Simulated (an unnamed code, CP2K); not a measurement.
An unnamed-code input for a self-consistent single point of GaCuGeSe4 (I-4, 7 atoms in the cell) (DFT, LDA (PW92), plane waves, PAW files made with PBE):

Unnamed-code input:
```yaml
crystal:
  lattice:
    - [-2.753200, 2.753200, 5.405290]
    - [2.753200, -2.753200, 5.405290]
    - [2.753200, 2.753200, -5.405290]
  atoms:
    - { symbol: Ga, position: [0.500000, 0.500000, 0.000000] }
    - { symbol: Cu, position: [0.250000, 0.750000, 0.500000] }
    - { symbol: Ge, position: [0.750000, 0.250000, 0.500000] }
    - { symbol: Se, position: [0.114000, 0.118320, 0.471420] }
    - { symbol: Se, position: [0.881680, 0.353100, 0.995680] }
    - { symbol: Se, position: [0.646900, 0.642580, 0.528580] }
    - { symbol: Se, position: [0.357420, 0.886000, 0.004320] }
basis:
  ecutwfc: 30.9 Ry
kpoints:
  mp_grid:
    grid: [3, 3, 3]
hamiltonian:
  xc: lda
  pseudopotentials:
    paw: { folder: ./paw }
    kind: paw
scf:
  occupations:
    method: fixed
output:
  forces: true
  eigenvalues: true
  stress: true
```

### Question
Translate this input to CP2K.

### Answer
One input that does it (others would too):

```
&GLOBAL
  PROJECT bulk
  RUN_TYPE ENERGY_FORCE
  PRINT_LEVEL LOW
&END GLOBAL
&FORCE_EVAL
  METHOD Quickstep
  STRESS_TENSOR ANALYTICAL
  &DFT
    BASIS_SET_FILE_NAME BASIS_MOLOPT_UCL
    POTENTIAL_FILE_NAME GTH_POTENTIALS
    &QS
      METHOD GPW
      EPS_DEFAULT 1E-10
    &END QS
    &MGRID
      CUTOFF 600
      REL_CUTOFF 60
      NGRIDS 5
    &END MGRID
    &SCF
      SCF_GUESS ATOMIC
      EPS_SCF 1E-7
      MAX_SCF 100
      ADDED_MOS 9
      &DIAGONALIZATION
        ALGORITHM STANDARD
      &END DIAGONALIZATION
      &MIXING
        METHOD BROYDEN_MIXING
        ALPHA 0.4
        NBUFFER 12
        BETA 1.5
      &END MIXING
    &END SCF
    &KPOINTS
      SCHEME MONKHORST-PACK 3 3 3
    &END KPOINTS
    &XC
      &XC_FUNCTIONAL PADE
      &END XC_FUNCTIONAL
    &END XC
    &PRINT
      &MO
        EIGENVALUES T
        OCCUPATION_NUMBERS T
        NDIGITS 8
        FILENAME mo
        &EACH
          QS_SCF 0
        &END EACH
        ADD_LAST NUMERIC
      &END MO
      &MULLIKEN OFF
      &END MULLIKEN
    &END PRINT
  &END DFT
  &SUBSYS
    &CELL
      A 6.66163500 0.00000000 0.00000000
      B 2.11013400 6.31860100 0.00000000
      C -4.38588400 -3.15930000 3.89361300
      PERIODIC XYZ
    &END CELL
    &COORD
      SCALED
      Ga       0.50000000     0.50000000     0.00000000
      Cu       0.25000000     0.75000000     0.50000000
      Ge       0.75000000     0.25000000     0.50000000
      Se       0.11400000     0.11832000     0.47142000
      Se       0.88168000     0.35310000     0.99568000
      Se       0.64690000     0.64258000     0.52858000
      Se       0.35742000     0.88600000     0.00432000
    &END COORD
    &KIND Ga
      BASIS_SET TZVP-MOLOPT-SR-GTH
      POTENTIAL GTH-PADE-q13
    &END KIND
    &KIND Cu
      BASIS_SET TZVP-MOLOPT-SR-GTH
      POTENTIAL GTH-PADE-q11
    &END KIND
    &KIND Ge
      BASIS_SET TZVP-MOLOPT-SR-GTH
      POTENTIAL GTH-PADE-q4
    &END KIND
    &KIND Se
      BASIS_SET TZVP-MOLOPT-SR-GTH
      POTENTIAL GTH-PADE-q6
    &END KIND
  &END SUBSYS
  &PRINT
    &FORCES ON
    &END FORCES
    &STRESS_TENSOR ON
    &END STRESS_TENSOR
  &END PRINT
&END FORCE_EVAL
```

Basis settings and potentials, where a program has them, do not carry over. This input uses DFT LDA (Pade form), GPW, TZVP-MOLOPT-SR-GTH basis, GTH-PADE potentials (GTH_POTENTIALS). LDA parametrisations can differ slightly between programs.

The starting cell comes from a database of computed structures (which also holds hypothetical and non-ambient phases and stackings), without a prior relaxation at this level.
